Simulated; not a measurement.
Starting structure for the (111) surface of rutile RuO2 in its 1x1 cell (cut with top plane Ru, bottom plane 3 O + Ru), outermost plane spacing 0.87 Å in the ideal cut.

```yaml
crystal:
  lattice:
    - [5.49448, 0.00000, 0.00000]
    - [1.77057, 5.20138, 0.00000]
    - [0.00000, 0.00000, 26.50000]
  atoms:
    - { symbol: O, position: [0.59961, 0.59961, 0.30571] }
    - { symbol: O, position: [0.07248, 0.68381, 0.31509] }
    - { symbol: O, position: [0.68381, 0.07248, 0.31509] }
    - { symbol: Ru, position: [0.37814, 0.37814, 0.31509] }
    - { symbol: O, position: [0.15668, 0.15668, 0.32447] }
    - { symbol: Ru, position: [0.75629, 0.75629, 0.35722] }
    - { symbol: O, position: [0.35590, 0.35590, 0.38998] }
    - { symbol: O, position: [0.82877, 0.44010, 0.39936] }
    - { symbol: O, position: [0.44010, 0.82877, 0.39936] }
    - { symbol: Ru, position: [0.13443, 0.13443, 0.39936] }
    - { symbol: O, position: [0.91296, 0.91296, 0.40874] }
    - { symbol: Ru, position: [0.51258, 0.51258, 0.44149] }
    - { symbol: O, position: [0.11219, 0.11219, 0.47424] }
    - { symbol: O, position: [0.58506, 0.19638, 0.48362] }
    - { symbol: O, position: [0.19638, 0.58506, 0.48362] }
    - { symbol: Ru, position: [0.89072, 0.89072, 0.48362] }
    - { symbol: O, position: [0.66925, 0.66925, 0.49300] }
    - { symbol: Ru, position: [0.26887, 0.26887, 0.52576] }
    - { symbol: O, position: [0.86848, 0.86848, 0.55851] }
    - { symbol: O, position: [0.34135, 0.95267, 0.56789] }
    - { symbol: O, position: [0.95267, 0.34135, 0.56789] }
    - { symbol: Ru, position: [0.64701, 0.64701, 0.56789] }
    - { symbol: O, position: [0.42554, 0.42554, 0.57727] }
    - { symbol: Ru, position: [0.02516, 0.02516, 0.61002] }
    - { symbol: O, position: [0.62477, 0.62477, 0.64278] }
    - { symbol: O, position: [0.09764, 0.70896, 0.65216] }
    - { symbol: O, position: [0.70896, 0.09764, 0.65216] }
    - { symbol: Ru, position: [0.40330, 0.40330, 0.65216] }
    - { symbol: O, position: [0.18183, 0.18183, 0.66154] }
    - { symbol: Ru, position: [0.78144, 0.78144, 0.69429] }
```

The numbers are results of PBE (plane waves to 420 eV, PAW), not measurements.

Set-up: 30 atoms, O20Ru10, 10.3 Å thick at the start (thin: gaps and levels are the slab's own); mesh 7x7x1; 0.1 eV smearing; dipole correction on; all atoms relaxed; symmetry of the start imposed; no spin, no spin-orbit, no U.

Which atoms move most when this structure relaxes, how far, and what energy is gained?

the energy falls by 1.88 eV. Moves over a fifth of the largest (Å, atoms counted from 1):

| atom | Δx | Δy | Δz |
|---|---|---|---|
| Ru30 | -0.04 | -0.03 | -0.25 |
| O2 | -0.10 | -0.20 | 0.03 |
| O3 | -0.22 | -0.03 | 0.03 |
| O1 | -0.12 | -0.08 | 0.11 |
| Ru6 | -0.02 | -0.01 | -0.16 |
| O5 | 0.01 | 0.01 | 0.13 |
| O26 | 0.08 | 0.04 | 0.10 |
| O27 | 0.06 | 0.06 | 0.10 |
| Ru4 | -0.02 | -0.01 | 0.11 |
| Ru24 | 0.07 | 0.05 | 0.04 |
| O29 | 0.06 | 0.04 | -0.06 |
| O25 | -0.03 | -0.02 | -0.07 |
| O7 | -0.01 | 0.00 | 0.06 |
| Ru28 | -0.04 | -0.03 | -0.01 |
| O11 | -0.01 | -0.01 | -0.05 |

Path of the relaxation:

```
step  E − E_final (eV)  largest force component (eV/Å)
----  ----------------  ------------------------------
1                1.875                           4.812
2                0.341                           2.201
3                0.114                           0.807
4                0.021                           0.652
5                0.001                           0.040
6                0.001                           0.040
7                0.000                           0.021
8                0.000                           0.015
```
